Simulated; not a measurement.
**metastable zinc-blende InN: the defect Eu on the In site (Eu_In)**

Method: PBE, PAW (plane waves to 420 eV). Set-up: 64-site cell; 2×2×2 shifted k-points; start: the In site; no spin–orbit coupling; no Hubbard U; not converged in cell size.

Neighbours after relaxation, in Å: of the Eu atom: N 2.29, N 2.29, N 2.29, N 2.29.

```csv
charge,moment (μB),largest move off a lattice site (Å)
0,6.0,0.10
```
